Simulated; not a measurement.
Starting geometry of a relaxation of a model of amorphous Si64, as a machine-learned potential (CHGNet) and a short ab initio anneal left it, thermal displacements included (the thermostat lags, so the frame can be far hotter than the set 300 K). It is a model cell: composition and starting density were chosen by hand, and all elements were melted together.

```
CELL_PARAMETERS angstrom
     10.93291     0.00000     0.00000
      0.00000    10.93291     0.00000
      0.00000     0.00000    10.93291
ATOMIC_POSITIONS crystal
  Si 0.55833 0.45578 0.48543
  Si 0.76609 0.85436 0.80638
  Si 0.90972 0.53184 0.53435
  Si 0.86978 0.24778 0.71148
  Si 0.21269 0.32666 0.30483
  Si 0.42438 0.02146 0.69638
  Si 0.98994 0.53854 0.74419
  Si 0.33886 0.48455 0.18631
  Si 0.84362 0.27785 0.92353
  Si 0.16646 0.69200 0.57915
  Si 0.23114 0.92693 0.41048
  Si 0.45338 0.25549 0.46959
  Si 0.05079 0.25041 0.99760
  Si 0.70299 0.64200 0.55707
  Si 0.53498 0.08747 0.37857
  Si 0.73400 0.09609 0.27202
  Si 0.69050 0.06613 0.74729
  Si 0.56341 0.76902 0.88290
  Si 0.67136 0.81160 0.42082
  Si 0.42724 0.46757 0.67674
  Si 0.81510 0.61463 0.06713
  Si 0.36855 0.06162 0.01419
  Si 0.50837 0.67580 0.68183
  Si 0.68228 0.13159 0.95829
  Si 0.25641 0.16265 0.42844
  Si 0.08046 0.74261 0.78474
  Si 0.63985 0.48919 0.74120
  Si 0.02269 0.34453 0.18790
  Si 0.48052 0.96854 0.18705
  Si 0.21500 0.46200 0.49538
  Si 0.84608 0.93360 0.37448
  Si 0.93540 0.15666 0.26319
  Si 0.81541 0.49250 0.88826
  Si 0.98648 0.54679 0.18957
  Si 0.53339 0.74648 0.23550
  Si 0.26158 0.74128 0.92950
  Si 0.31356 0.52321 0.87111
  Si 0.99866 0.87775 0.51850
  Si 0.45749 0.45199 0.01063
  Si 0.42856 0.60288 0.36239
  Si 0.06263 0.61331 0.38048
  Si 0.17943 0.62181 0.13431
  Si 0.02398 0.14113 0.45911
  Si 0.48300 0.23774 0.93237
  Si 0.40096 0.89305 0.87813
  Si 0.24428 0.26913 0.65903
  Si 0.13246 0.39842 0.83959
  Si 0.96428 0.04974 0.66103
  Si 0.99694 0.94646 0.16500
  Si 0.15181 0.04639 0.01814
  Si 0.60568 0.62748 0.06308
  Si 0.71397 0.28383 0.57521
  Si 0.85554 0.82071 0.03733
  Si 0.69449 0.97551 0.09925
  Si 0.35920 0.75285 0.51551
  Si 0.73955 0.06741 0.50755
  Si 0.33257 0.80722 0.14349
  Si 0.01038 0.33303 0.56055
  Si 0.49441 0.23553 0.68925
  Si 0.88815 0.75340 0.65243
  Si 0.20840 0.04502 0.63027
  Si 0.10977 0.96422 0.80119
  Si 0.12794 0.80344 0.27067
  Si 0.56232 0.93945 0.53972
```

Method: PBE, scalar-relativistic without spin-orbit coupling (plane waves to 420 eV, PAW). Sampling: one k-point at (1/4, 1/4, 1/4); Fermi-Dirac width 0.05 eV; no spin polarisation. The cell may change its shape at fixed volume.

Neighbours within Si-Si 2.72 Å count as bonded.

Problem. What does the relaxation do?

Solution. The energy falls by 144 meV/atom in 21 steps, and the largest force component goes from 1.89 to 0.016 eV/Å. Self-consistency was reached. Stress components of up to 1.9 GPa stay. Mean coordination at one set of cut-offs (metal atoms count anions alone where O, N, F or Cl are present): Si 4.09 to 4.09. A later run seeded with moments lost them.

Problem. Which 12 atoms move most, and how (Å, apart from the cell's own change and a common shift)?

Solution. 
```csv
atom,dx,dy,dz
Si25,-0.16,-0.38,-1.15
Si52,-0.97,0.20,0.37
Si56,0.05,0.49,0.93
Si1,-0.91,-0.39,0.21
Si31,-0.60,0.22,0.68
Si64,-0.74,-0.18,-0.53
Si11,-0.76,-0.01,0.51
Si63,0.61,0.43,-0.37
Si41,-0.62,0.37,0.29
Si12,-0.66,-0.35,-0.17
Si30,-0.29,-0.46,0.34
Si49,0.44,0.27,-0.37
```
